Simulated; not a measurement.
A structure of PtTe2 on PtTe2 (PtTe2 octahedral (1T); facing atoms over hollows or bridges) off equilibrium:

```yaml
crystal:
  lattice:
    - [3.97348, 0.00000, 0.00000]
    - [-1.98674, 3.44113, 0.00000]
    - [0.00000, 0.00000, 26.86000]
  atoms:
    - { symbol: Te, position: [0.66667, 0.33333, 0.33507] }
    - { symbol: Pt, position: [0.00000, 0.00000, 0.38682] }
    - { symbol: Te, position: [0.33333, 0.66667, 0.43857] }
    - { symbol: Te, position: [0.16667, 0.33333, 0.56143] }
    - { symbol: Pt, position: [0.50000, 0.00000, 0.61318] }
    - { symbol: Te, position: [0.83333, 0.66667, 0.66493] }
```

Method: PBE+D3(BJ) (plane waves to 420 eV, PAW). Spin–orbit coupling is left out. Its k-point mesh 12×12×1, Fermi–Dirac width 0.05 eV. A dipole correction is on.

Problem. What forces act on the atoms (eV/Å, in the order given)?

Solution. 
```
atom     Fx      Fy      Fz
----  -----  ------  ------
Te1   0.000   0.085  -0.240
Pt2   0.000  -0.050   0.114
Te3   0.000   0.103   0.134
Te4   0.000  -0.103  -0.134
Pt5   0.000   0.050  -0.114
Te6   0.000  -0.085   0.240
```
